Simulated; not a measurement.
Start of a relaxation of (CdS)6/(CdSe)6 zinc blende (001) superlattice on CdSe +2.0% (CdS and CdSe held in this type, which need not be the stable form):

```yaml
crystal:
  lattice:
    - [4.46929, 0.00000, 0.00000]
    - [0.00000, 4.46929, 0.00000]
    - [0.00000, 0.00000, 35.27489]
  atoms:
    - { symbol: Cd, position: [0.00000, 0.00000, 0.00000] }
    - { symbol: S, position: [0.50000, 0.00000, 0.04004] }
    - { symbol: Cd, position: [0.50000, 0.50000, 0.08009] }
    - { symbol: S, position: [0.00000, 0.50000, 0.12013] }
    - { symbol: Cd, position: [0.00000, 0.00000, 0.16018] }
    - { symbol: S, position: [0.50000, 0.00000, 0.20022] }
    - { symbol: Cd, position: [0.50000, 0.50000, 0.24026] }
    - { symbol: S, position: [0.00000, 0.50000, 0.28031] }
    - { symbol: Cd, position: [0.00000, 0.00000, 0.32035] }
    - { symbol: S, position: [0.50000, 0.00000, 0.36040] }
    - { symbol: Cd, position: [0.50000, 0.50000, 0.40044] }
    - { symbol: S, position: [0.00000, 0.50000, 0.44049] }
    - { symbol: Cd, position: [0.00000, 0.00000, 0.48053] }
    - { symbol: Se, position: [0.50000, 0.00000, 0.52382] }
    - { symbol: Cd, position: [0.50000, 0.50000, 0.56711] }
    - { symbol: Se, position: [0.00000, 0.50000, 0.61040] }
    - { symbol: Cd, position: [0.00000, 0.00000, 0.65369] }
    - { symbol: Se, position: [0.50000, 0.00000, 0.69698] }
    - { symbol: Cd, position: [0.50000, 0.50000, 0.74026] }
    - { symbol: Se, position: [0.00000, 0.50000, 0.78355] }
    - { symbol: Cd, position: [0.00000, 0.00000, 0.82684] }
    - { symbol: Se, position: [0.50000, 0.00000, 0.87013] }
    - { symbol: Cd, position: [0.50000, 0.50000, 0.91342] }
    - { symbol: Se, position: [0.00000, 0.50000, 0.95671] }
```

Level of theory: PBE (plane waves to 420 eV, PAW). No spin–orbit coupling. Its k-point mesh 5×5×1, Fermi–Dirac width 0.01 eV.

Held fixed: cell quantities a, b, angles; free forces relaxed under 0.02 eV/Å.

Q: What does it relax into, and how much energy is released?

A: The energy falls by 0.152 eV, and the end has space group P-4m2, which the start had and the run cannot lower.

```yaml
crystal:
  lattice:
    - [4.46929, 0.00000, 0.00000]
    - [0.00000, 4.46929, 0.00000]
    - [0.00000, 0.00000, 34.04422]
  atoms:
    - { symbol: Cd, position: [0.00000, 0.00000, 0.00520] }
    - { symbol: S, position: [0.50000, 0.00000, 0.04463] }
    - { symbol: Cd, position: [0.50000, 0.50000, 0.08385] }
    - { symbol: S, position: [0.00000, 0.50000, 0.12297] }
    - { symbol: Cd, position: [0.00000, 0.00000, 0.16208] }
    - { symbol: S, position: [0.50000, 0.00000, 0.20118] }
    - { symbol: Cd, position: [0.50000, 0.50000, 0.24026] }
    - { symbol: S, position: [0.00000, 0.50000, 0.27935] }
    - { symbol: Cd, position: [0.00000, 0.00000, 0.31845] }
    - { symbol: S, position: [0.50000, 0.00000, 0.35756] }
    - { symbol: Cd, position: [0.50000, 0.50000, 0.39668] }
    - { symbol: S, position: [0.00000, 0.50000, 0.43590] }
    - { symbol: Cd, position: [0.00000, 0.00000, 0.47533] }
    - { symbol: Se, position: [0.50000, 0.00000, 0.51934] }
    - { symbol: Cd, position: [0.50000, 0.50000, 0.56335] }
    - { symbol: Se, position: [0.00000, 0.50000, 0.60749] }
    - { symbol: Cd, position: [0.00000, 0.00000, 0.65171] }
    - { symbol: Se, position: [0.50000, 0.00000, 0.69597] }
    - { symbol: Cd, position: [0.50000, 0.50000, 0.74026] }
    - { symbol: Se, position: [0.00000, 0.50000, 0.78456] }
    - { symbol: Cd, position: [0.00000, 0.00000, 0.82882] }
    - { symbol: Se, position: [0.50000, 0.00000, 0.87304] }
    - { symbol: Cd, position: [0.50000, 0.50000, 0.91718] }
    - { symbol: Se, position: [0.00000, 0.50000, 0.96119] }
```
